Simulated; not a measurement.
The parent structure is KNbO₃ (space group P4mm, No. 99; a = 3.9920 Å, c = 4.2285 Å).

(Cell as relaxed with PBE.)

Levels (PAW, earlier PAW set): PBE (420 eV, spin-orbit coupling left out); r2SCAN (500 eV, no SOC).

Each level relaxes its own structure.

| base | PBE | r2SCAN |
|---|---|---|
| volume per atom | 13.48 Å³ | 12.99 Å³ |
| lattice parameter a | 3.992 Å | 3.975 Å |
| band gap | 1.60 eV | 2.01 eV |

One thing is altered: hydrostatic tension (pressure −2 GPa).

```tsv
quantity	PBE	r2SCAN
lattice parameter a	3.846 Å	3.982 Å
smallest direct gap	2.63 eV	2.91 eV
band gap	1.65 eV	2.00 eV
c/a ratio	1.460	1.049
```

PBE's lattice parameter a lies 0.136 Å below r2SCAN's (3.4 %); PBE's smallest direct gap lies 0.28 eV below r2SCAN's; PBE's band gap lies 0.35 eV below r2SCAN's; PBE's c/a ratio lies 0.411 above r2SCAN's. The two levels end in clearly different cell shapes (a soft spacing or a collapse), which may drive these differences. Neither level is exact; r2SCAN is the comparison here, not a measurement.

Load acts through the strain it causes; cell and atoms are relaxed under it. No phonon test of stability was made. This is not the structure that KNbO3 has at room temperature and ambient pressure.
